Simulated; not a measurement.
SiC: element substitutions

The parent structure is SiC in the wurtzite structure (space group P6_3mc, No. 186; a = 3.0759 Å, c = 5.0477 Å).

Each row replaces one element on all its sites; cell and atoms are relaxed.

Calculations: PBEsol/PAW, no SOC.

Candidates:
(a) Si → Mn
(b) C → Te
(c) Si → Pb

Base values:

- Volume per atom = 10.34 Å³

Q: Order them by volume per atom, highest first.

A: (b) C → Te (29.37 Å³), (c) Si → Pb (18.27 Å³), (a) Si → Mn (9.18 Å³)

Other magnetic orders, which the real material may have, were not ruled out. Whether these cells are dynamically stable was not tested. As relaxed here, MnC, SiTe and PbC are hypothetical phases, not in the database extracts checked. Spin-polarised in the final run: MnC; the other runs are not. MnC (to P6_3/mmc) and SiTe (to P6_3/mmc) changed shape or symmetry markedly on relaxing and may have left the parent's structure type.
